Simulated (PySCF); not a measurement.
PySCF 2.14.0, PBE0/def2-svp, df: 2,3,3,3-tetrafluoropropene (C=C(F)C(F)(F)F), 9 atoms. The geometry is a generated start, not checked to be a minimum at this level.

| Quantity | Result |
|---|---|
| task | energy |
| method | pbe0 |
| basis | def2-svp |
| two-electron scheme | density fitting |
| mol.max_memory | 3000 MB |
| mf.max_cycle | 100 |
| mf.conv_tol | 1e-09 (default) |
| mf.grids.level | 3 (default) |
| basis functions | 108 |
| grid points | 119024 |

```xyz
9

C      1.3592    -0.3638    -0.2816
C      0.3727     0.3132     0.2712
F      0.5851     1.3249     1.1264
C     -1.1035     0.0669     0.0370
F     -1.7464    -0.2643     1.1627
F     -1.7225     1.1414    -0.4654
F     -1.2909    -0.9346    -0.8306
H      1.1654    -1.1692    -0.9642
H      2.3810    -0.1145    -0.0555
```

With the defaults (mf.DIIS = CDIIS, mf.diis = true, mf.level_shift = 0, mf.init_guess = minao, mf.damp = 0, mf.diis_start_cycle = 1, mf.diis_damp = 0, mf.diis_space = 8) it converges in 12 Fock builds. One run each on 2 threads, 1 BLAS thread, with these changes:
- mf.diis = false
- mf.diis_space = 3
- mf.damp = 0.7, mf.diis_start_cycle = 8
- mf.DIIS = EDIIS
- mf.DIIS = ADIIS
- mf.init_guess = atom
- mf.level_shift = 1 Hartree
- mf.diis_damp = 0.3
- mf.damp = 0.3, mf.diis_start_cycle = 4

### Question
Name the settings that don't reach the solution of the defaults.

### Answer
No convergence: mf.DIIS = EDIIS; mf.diis = false (the run ends without SCF convergence in 100 cycles). The rest reach the solution of the defaults.

```json
[
 {"setting": "the defaults", "Fock builds": "12", "end": "same solution"},
 {"setting": "mf.diis_damp = 0.3", "Fock builds": "12", "end": "same solution"},
 {"setting": "mf.init_guess = atom", "Fock builds": "13", "end": "same solution"},
 {"setting": "mf.damp = 0.3, mf.diis_start_cycle = 4", "Fock builds": "14", "end": "same solution"},
 {"setting": "mf.damp = 0.7, mf.diis_start_cycle = 8", "Fock builds": "15", "end": "same solution"},
 {"setting": "mf.DIIS = ADIIS", "Fock builds": "16", "end": "same solution"},
 {"setting": "mf.diis_space = 3", "Fock builds": "16", "end": "same solution"},
 {"setting": "mf.level_shift = 1 Hartree", "Fock builds": "24", "end": "same solution"},
 {"setting": "mf.DIIS = EDIIS", "Fock builds": "101", "end": "no convergence"},
 {"setting": "mf.diis = false", "Fock builds": "101", "end": "no convergence"}
]
```
